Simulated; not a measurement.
The reference is BP in the zinc blende structure (space group F-43m, No. 216).

```xyz
2
Lattice="0.0000 2.2682 2.2682 2.2682 0.0000 2.2682 2.2682 2.2682 0.0000" Properties=species:S:1:pos:R:3 pbc="T T T"
P      3.4023     3.4023     3.4023
B      0.0000     0.0000     0.0000
```

Cartesian axes are those of the cell as printed.

All numbers come from r2SCAN (PAW, spin-orbit coupling left out), earlier PAW set.

For the base:

```
Quantity              Result
-------------------  -------
Smallest direct gap  3.60 eV
```

One thing is altered: a free-standing slab of 6 layers (12 atoms, 2 a layer) is cut normal to [110], with 15 Å of vacuum and the in-plane cell held at bulk.

Problem. What does the calculation give for the gap character after the change?

Solution. The gap character is indirect, Γ → X.

Problem. Estimate the effect on the smallest direct gap.

Solution. The smallest direct gap shrinks by 1.82 eV (3.60 eV → 1.78 eV).

Problem. The atoms are relaxed, and P and B in the outermost layer end at different heights. How does this affect the change of the spacing d12 (between the mean heights of the two outermost layers) from its bulk value of 1.604 Å?

Solution. The change of the spacing d12 from its bulk value of 1.604 Å comes out as -7.0 %.

Problem. Estimate the effect on the excess energy per area of both faces.

Solution. The excess energy per area of both faces (slab less bulk energy over the cell's area: twice a surface energy) amounts to 4.19 J/m².

The excess energy carries the mismatch between the slab's and the bulk's meshes. Whether these cells are dynamically stable was not tested. Labels are those of the standard path for the cell's own space group.
